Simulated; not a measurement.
LiF (Fm-3m), PBE, rigid bands run with an electronic-structure code: N_v = 2.38e21 cm⁻³ at 300 K and a hole conductivity mass of 3.55 mₑ.

Question: For 1e17 holes per cm³ at 300 K, place the Fermi level, estimate the Seebeck coefficient of a parabolic band with constant τ, and give mobility and conductivity for τ = 20 fs.

Answer: The level lies k_BT ln(N_v/p) = 0.261 eV above the valence-band maximum. S ≈ +(k_B/e)[ln(N_v/p) + 5/2] = 1084 μV/K, against 1051 μV/K from the full bands (mean over directions). μ = eτ/m = 9.91 cm²/(V·s) and σ = peμ = 0.159 S/cm. τ is assumed, not computed.

Band transport and this doping are assumed; polarons and phonon drag are left out. Spin-orbit coupling is left out. Geometry: cell and atoms relaxed with PBEsol.
